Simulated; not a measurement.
Start of a relaxation of rock-salt TiN (0 0 1) on germanium (0 0 1) (film strained to the substrate, faces as cut), prepared with a machine-learned potential:

```
CELL_PARAMETERS angstrom
      4.07294     0.00000    -0.00507
      0.00000     4.07294    -0.00029
      1.65800     0.67660    31.74469
ATOMIC_POSITIONS crystal
  Ge 0.96430 0.00339 0.08639
  Ge 0.48201 0.00885 0.04271
  Ge 0.42707 0.47435 0.17578
  Ge 0.94511 0.49501 0.13080
  Ge 0.88938 0.95494 0.26572
  Ge 0.40774 0.96596 0.22075
  Ge 0.34968 0.43734 0.35599
  Ge 0.86784 0.44725 0.31074
  Ge 0.82120 0.92153 0.44693
  Ge 0.33592 0.92955 0.40135
  Ge 0.31963 0.51411 0.53530
  Ge 0.82978 0.41538 0.49222
  N  0.12533 0.29585 0.68448
  N  0.62458 0.79486 0.68413
  N  0.65205 0.30197 0.61801
  N  0.14673 0.80803 0.61831
  N  0.07155 0.27529 0.82492
  N  0.57184 0.77494 0.82443
  N  0.59875 0.28551 0.75540
  N  0.09846 0.78592 0.75553
  N  0.01631 0.25405 0.96275
  N  0.51719 0.74616 0.96091
  N  0.54332 0.26171 0.89554
  N  0.04314 0.76304 0.89603
  Ti 0.62484 0.29483 0.68560
  Ti 0.12415 0.79543 0.68574
  Ti 0.15239 0.30669 0.61336
  Ti 0.64747 0.80210 0.61472
  Ti 0.57149 0.27483 0.82513
  Ti 0.07157 0.77518 0.82522
  Ti 0.09873 0.28581 0.75512
  Ti 0.59862 0.78550 0.75498
  Ti 0.51469 0.24869 0.96678
  Ti 0.01533 0.75274 0.96549
  Ti 0.04367 0.26307 0.89473
  Ti 0.54391 0.76248 0.89413
```

Method: PBE (plane waves to 420 eV, PAW). Spin–orbit coupling is left out; the runs are not spin-polarised. Its k-point mesh 8×8×1, Fermi–Dirac width 0.05 eV.

Held fixed: cell quantities a, b, gamma; free forces relaxed under 0.04 eV/Å.

Task: What does it relax into, and how much energy is released?

Result: The energy falls by 0.923 eV, and the end has space group P1.

```
CELL_PARAMETERS angstrom
      4.07288    -0.00027     0.02169
     -0.00017     4.07212     0.08168
      1.86712     1.31531    32.27615
ATOMIC_POSITIONS crystal
  Ge 0.95702 0.09855 0.08771
  Ge 0.47929 0.12841 0.04325
  Ge 0.41141 0.55504 0.17794
  Ge 0.93388 0.57649 0.13314
  Ge 0.86720 0.01059 0.26733
  Ge 0.38972 0.03332 0.22253
  Ge 0.32261 0.46685 0.35673
  Ge 0.84515 0.48883 0.31193
  Ge 0.77767 0.92311 0.44610
  Ge 0.30022 0.94524 0.40131
  Ge 0.23296 0.38062 0.53600
  Ge 0.75520 0.40113 0.49151
  N  0.14999 0.30956 0.68853
  N  0.65022 0.80990 0.68789
  N  0.68419 0.34220 0.62089
  N  0.18344 0.84171 0.62162
  N  0.08246 0.24451 0.82314
  N  0.58276 0.74473 0.82265
  N  0.61608 0.27688 0.75609
  N  0.11583 0.77668 0.75657
  N  0.01496 0.17883 0.95835
  N  0.51497 0.67895 0.95759
  N  0.54856 0.21164 0.89071
  N  0.04826 0.71135 0.89132
  Ti 0.64989 0.30945 0.68879
  Ti 0.15011 0.80978 0.68813
  Ti 0.18453 0.34249 0.62011
  Ti 0.68221 0.84068 0.62406
  Ti 0.58256 0.24457 0.82304
  Ti 0.08177 0.74385 0.82459
  Ti 0.11607 0.27686 0.75619
  Ti 0.61681 0.77760 0.75463
  Ti 0.51455 0.17823 0.95911
  Ti 0.01625 0.68034 0.95514
  Ti 0.04867 0.21180 0.89041
  Ti 0.54831 0.71152 0.89109
```
